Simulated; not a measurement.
System: SiO2 (C2/c, No. 15). Method: PBEsol (plane waves, PAW).

Settings: plane-wave cutoff 500 eV, 8×8×6 k mesh (along the axes of the cell as run), gaussian smearing 0.02 eV, scalar-relativistic PAW data made under PBE.

Computed at the level's own relaxed cell.

**Question.** Estimate the volume per atom and band gap that the calculation returns.

**Answer.** 
- volume per atom = 11.58 Å³/atom
- band gap = 5.59 eV (on the SCF k mesh)

Note: the relaxation could not lower the start's symmetry, so the cell can be a saddle point above a distorted one.

Static lattice: no zero-point or thermal effects.
